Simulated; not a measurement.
The parent structure is ZrSe$_{2}$ in the CdI2 type structure (space group P-3m1, No. 164; a = 3.6598 Å, c = 5.8412 Å; layered, stacked along the Cartesian z axis; relaxed with 0.1 eV smearing).

Calculations: PBEsol-D3(BJ) (PAW; 420 eV plane waves; scalar-relativistic without spin-orbit coupling).

Strains are applied to the cell and any free atomic positions relax.

One change was made to it. Results:

| quantity | base | after |
|---|---|---|
| pressure (mean of the normal stresses, compression positive) | 0.0 GPa | 0.7 GPa |
| energy relative to the base (free energy F) | 0 meV/atom | +0.8 meV/atom |
| largest internal atomic displacement | – | 0.014 Å |

**Question.** Name the change that was made.
A) isotropic strain −0.50 %
B) isotropic strain −3.00 %
C) isotropic strain −1.50 %

**Answer.** A, isotropic strain −0.50 %. For comparison, the energy relative to the base in the other runs: isotropic strain −3.00 % gives +31 meV/atom; isotropic strain −1.50 % gives +7.2 meV/atom.

No phonon test of stability was made. All final runs are without spin polarisation.
